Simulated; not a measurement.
**MoS2 under a change: Mo → Ru**

Take MoS2 in the 3R-MoS2 type structure (space group R3m, No. 160; a = 3.153 Å, c = 17.991 Å (hexagonal axes); layered, stacked along the Cartesian z axis) as the base.

Modification: every Mo is replaced by Ru; the structure is relaxed again.

Computed with PBE-D3(BJ) (PAW, scalar-relativistic without spin-orbit coupling). Settings: 16×16×16 k-points, 0.05 eV Fermi–Dirac smearing, for the changed cell.

The volume per atom shrinks by 0.47 Å³, from 17.21 Å³ to 16.74 Å³ and the density goes up by 0.315 g/cm³ (5.15 g/cm³ → 5.46 g/cm³). The lattice parameter a rises by 0.141 Å, from 3.153 Å to 3.294 Å and the c/a ratio decreases by 0.838 to 4.868. The space group remains R3m (No. 160) and the shortest interatomic distance drops by 0.033 Å, from 2.399 Å to 2.366 Å. The band gap goes from 0.77 eV to zero.

Stability against distortions was not tested. As relaxed here, RuS2 is a hypothetical phase, not in the database extracts checked. All final runs are without spin polarisation. RuS2 has a high density of states at the Fermi level and may be magnetic at this level.
